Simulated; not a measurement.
Band offset of AlP/GaAs (001) on GaAs by the potential line-up, from a (001) superlattice of 6 double layers of AlP and 6 of GaAs (both in the zinc blende type), in-plane lattice that of GaAs; the first cation plane of GaAs is replaced by that of AlP, so both interfaces are alike; the cell holds Al7P6As6Ga5. Offsets are the edge of GaAs less that of AlP.

Levels used, each named beside its values: PBE (plane waves to 420 eV, PAW); HSE06 (plane waves to 420 eV, PAW). Geometries and values that name no level are of the first. Spin–orbit coupling is left out; PBE gaps are too small against experiment. Its k-point mesh 8×8×1, Fermi–Dirac width 0.01 eV. HSE06 ran on meshes of its own (5×5×4); its edges and gaps are taken over the mesh and over extra points off it, mostly where PBE has its edges.

```tsv
quantity (eV)	AlP	GaAs
valence edge over the bulk's mean potential (HSE06)	2.177	1.198
conduction edge over the same (HSE06)	4.045	2.193
```

In the superlattice the mean electrostatic potential energy in GaAs lies +1.635 eV against that in AlP (PBE).

### Question
Work out the offsets.

### Answer
Valence: 1.198 − (2.177) + (+1.635) = +0.656 eV. Conduction: 2.193 − (4.045) + (+1.635) = -0.217 eV.
